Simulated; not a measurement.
Starting geometry of a relaxation of a model of amorphous Zr$_{20}$O$_{41}$Ba, as a machine-learned potential (CHGNet) left it. It is a model cell: composition and starting density were chosen by hand, and all elements were melted together.

```xyz
62
Lattice="9.3307 0.0000 0.0000 0.0000 9.3307 0.0000 0.0000 0.0000 9.3307" Properties=species:S:1:pos:R:3 pbc="T T T"
Zr     8.8134     0.8103     7.1219
Zr     7.7796     6.9963     8.3971
Zr     2.6205     3.5143     2.5888
Zr     4.4296     3.4658     8.7613
Zr     6.7813     9.1317     4.2618
Zr     7.8184     1.5802     0.7553
Zr     0.7565     6.5934     1.7217
Zr     7.3453     3.9233     7.0463
Zr     4.9722     6.2672     6.7052
Zr     3.7506     7.8750     3.9733
Zr     8.5539     2.8577     4.0026
Zr     3.7824     7.0374     0.6381
Zr     1.4255     4.1939     6.4427
Zr     0.9777     0.1505     3.4992
Zr     2.1597     7.8106     7.0156
Zr     4.6831     0.8862     1.9481
Zr     8.8110     6.5984     5.2722
Zr     1.7733     0.6198     0.3209
Zr     4.6191     2.6524     5.2315
Zr     5.5252     0.1900     7.9340
O      1.1200     2.2539     3.2975
O      2.8137     3.6148     4.8360
O      6.7101     3.0233     5.0636
O      5.0152     7.9834     2.1956
O      1.5694     6.1980     5.8190
O      2.7605     6.7957     2.4846
O      3.0431     2.2521     0.9177
O      3.8840     9.1285     9.3276
O      6.3447     4.4994     8.7540
O      8.2227     6.4200     0.9068
O      4.4926     1.7024     7.0408
O      5.6130     1.7574     0.2859
O      2.7311     0.1361     2.4160
O      1.7032     7.6584     0.1497
O      3.3207     6.3136     7.9929
O      1.2187     4.7000     1.8328
O      7.0411     6.1216     6.5209
O      7.3107     2.0670     7.9021
O      5.0498     4.1712     6.6720
O      4.2048     8.2354     6.5003
O      0.1225     0.2100     1.5975
O      4.0522     4.8663     0.9572
O      5.7220     7.3079     8.5648
O      7.6274     9.0824     8.7935
O      4.5865     2.7892     3.0237
O      1.5738     0.3659     7.5860
O      8.9854     4.7306     4.5693
O      6.8444     9.3055     6.3255
O      4.5742     6.2094     4.6995
O      0.2245     1.8488     8.9901
O      2.6233     3.6546     7.8433
O      9.1800     7.9020     6.9320
O      2.1318     8.7178     5.0171
O      6.7877     0.6857     2.3920
O      7.8931     3.1336     2.1157
O      8.6436     0.7557     4.6500
O      9.2895     2.7038     6.2266
O      7.1731     7.2393     4.1034
O      0.2757     7.4748     3.4984
O      4.8025     0.4785     4.2305
O      9.0461     5.0934     7.5062
Ba     6.2830     5.2473     2.4310
```

Method: PBE, scalar-relativistic without spin-orbit coupling (plane waves to 420 eV, PAW). Sampling: the zone centre alone; Fermi-Dirac width 0.02 eV; no spin polarisation. The cell may change its volume and shape.

Cut-offs for bonds: Zr-Zr 3.41 Å, Zr-O 2.96 Å, Zr-Ba 4.07 Å, O-O 1.58 Å, O-Ba 3.37 Å, Ba-Ba 4.73 Å. Two cations that share two anions don't count as bonded, nor two that share one unless they lie closer than Zr-Zr 3.32 Å, Zr-Ba 3.96 Å, Ba-Ba 4.60 Å.

Task: What does the relaxation do?

Result: The energy falls by 25 meV/atom in 24 steps, and the largest force component goes from 0.45 to 0.026 eV/Å. The run converged. The volume changes by +0.4 %, to 815.3 Å³ (the energy change holds a step of up to some meV/atom where a fresh plane-wave basis is taken at the new cell). Stress components of up to 0.0 GPa stay. Mean coordination at one set of cut-offs (metal atoms count anions alone where O, N, F or Cl are present): Zr 6.70 to 6.80, O 3.46 to 3.51, Ba 8.00 to 8.00.

Task: Which 6 atoms move most, and how (Å, apart from the cell's own change and a common shift)?

Result: 
```csv
atom,dx,dy,dz
O29,0.53,-0.49,0.31
O41,0.45,-0.58,0.02
Zr6,-0.32,0.58,-0.17
O54,0.19,0.49,0.12
O42,0.33,0.23,-0.31
O33,0.11,0.34,0.29
```
